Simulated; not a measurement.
# The (115) surface of silicon, 2 pairs of surface atoms bonded, H on every dangling bond (bottom of the slab: built like the top, H on every dangling bond, free)

All values below come from HSE06, at the PBE geometry (plane waves to 420 eV, PAW).

Set-up: 60 atoms, 15.2 Å thick at the start with caps and adatoms; mesh 2x2x1; 0.025 eV smearing; dipole correction on; single point; on the structure that PBE left under its start's symmetry; no spin, no spin-orbit, no U.

```yaml
gap_of_the_slab_on_its_k_mesh: 1.81 eV
highest_filled_level_below_the_top_vacuum_level: 5.31 eV
cost: very roughly 100 core-minutes
```
